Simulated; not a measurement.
Sn vacancy (V_Sn) in monolayer 1T SnS2 (start: the Sn site; 48-site cell, 3×3×1 Γ-centred sampling), charge 0. Method: PBE, PAW (plane waves to 420 eV).

```yaml
total_energy_of_the_defect_cell: -119241.4126 eV
total_energy_of_the_perfect_cell: -125271.6476 eV
"μ(Sn) in beta tin, atoms added −1": -6024.1704 eV
"Δμ(Sn), Sn-richest allowed": -0.725 eV
```

Task: Work out the formation energy.

Result: E_f = E(defect) − E(perfect) − Σ n μ = 6030.235 − (6024.895) = 5.34 eV.
